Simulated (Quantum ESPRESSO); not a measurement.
Input and output of a self-consistent single point for Ge2W (I4mm, 3 atoms in the cell) (Quantum ESPRESSO).

Level of theory: PBEsol, PSlibrary PAW (PBE) pseudopotentials (plane waves; Quantum ESPRESSO).

```yaml
crystal:
  lattice:
    - [-1.67060, 1.67060, 4.10924]
    - [1.67060, -1.67060, 4.10924]
    - [1.67060, 1.67060, -4.10924]
  atoms:
    - { symbol: Ge, position: [0.34367, 0.34367, 0.00000] }
    - { symbol: Ge, position: [0.66241, 0.66241, 0.00000] }
    - { symbol: W, position: [0.00000, 0.00000, 0.00000] }
```

Reference input (self-consistent single point, DFT, PBEsol, plane waves, PSlibrary PAW (PBE) pseudopotentials): ecutwfc = 55 Ry; ecutrho = 495 Ry; occupations = smearing; smearing = gauss; degauss = 0.0073499 Ry; input_dft = pbesol; potentials = {Ge: Ge.pbe-n-kjpaw_psl.1.0.0.UPF, W: W.pbe-spn-kjpaw_psl.1.0.0.UPF}; K_POINTS = automatic 6 6 6 0 0 0; conv_thr = 1e-10 Ry; mixing_beta = 0.4. This run's input differs from it in these lines:

```diff
@@ -15,4 +15,4 @@
   occupations = 'smearing'
-  smearing = 'gauss'
-  degauss = 0.0073499
+  smearing = 'fd'
+  degauss = 0.073499
   input_dft = 'pbesol'
@@ -31,3 +31,3 @@
 K_POINTS automatic
-6 6 6  0 0 0
+10 10 10  0 0 0
 CELL_PARAMETERS bohr
```

Log, with long lists cut:

```
     Self-consistent Calculation

     iteration #  1     ecut=    55.00 Ry     beta= 0.40

     Threshold (ethr) on eigenvalues was too large:
     Diagonalizing with lowered threshold

     total energy              =   -1073.20996571 Ry
     estimated scf accuracy    <       0.02670762 Ry

     iteration #  2     ecut=    55.00 Ry     beta= 0.40

     total energy              =   -1073.20943187 Ry
     estimated scf accuracy    <       0.00592061 Ry

     iteration #  3     ecut=    55.00 Ry     beta= 0.40

     total energy              =   -1073.20979591 Ry
     estimated scf accuracy    <       0.00113709 Ry

   [... 6 blocks of this kind left out ...]

     iteration # 10     ecut=    55.00 Ry     beta= 0.40

     total energy              =   -1073.20996416 Ry
     estimated scf accuracy    <       0.00000002 Ry

     iteration # 11     ecut=    55.00 Ry     beta= 0.40
     End of self-consistent calculation

     Number of k-points >= 100: set verbosity='high' to print the bands.

     the Fermi energy is    14.7180 ev

!    total energy              =   -1073.20996416 Ry
     estimated scf accuracy    <          7.6E-11 Ry
     smearing contrib. (-TS)   =      -0.35708727 Ry
     internal energy E=F+TS    =   -1072.85287689 Ry

     convergence has been achieved in  11 iterations

     Forces acting on atoms (cartesian axes, Ry/au):

     atom    1 type  1   force =     0.00000000    0.00000000   -0.03116726
     atom    2 type  1   force =    -0.00000000   -0.00000000    0.02331060
     atom    3 type  2   force =     0.00000000    0.00000000    0.00785666

     Total force =     0.039705     Total SCF correction =     0.000013

          total   stress  (Ry/bohr**3)                   (kbar)     P=      106.19
   0.00062082   0.00000000  -0.00000000           91.33        0.00       -0.00
   0.00000000   0.00062082   0.00000000            0.00       91.33        0.00
  -0.00000000  -0.00000000   0.00092386           -0.00       -0.00      135.91

   JOB DONE.
```

The run converged in 11 iterations. Against the reference run the free energy falls by 697 meV/atom, the pressure goes from -3.10 to 10.62 GPa and the largest force goes from 0.644 to 0.801 eV/Å.

The starting cell comes from a database of computed structures (which also holds hypothetical and non-ambient phases and stackings), without a prior relaxation at this level. Its lattice was rescaled by up to half a per cent. One atom was moved a little off its site on purpose. Spin polarisation is off. The pressure of about 11 GPa comes mainly from the very wide Fermi–Dirac smearing (0.073499 Ry, which stands for very hot electrons) and doesn't show how far the cell is from its equilibrium volume: the same cell has -3.10 GPa in the reference run with its narrow smearing. The fall in free energy likewise reflects the large -TS term, not a more stable crystal.

Cost on one core of a shared machine: roughly 90 s.
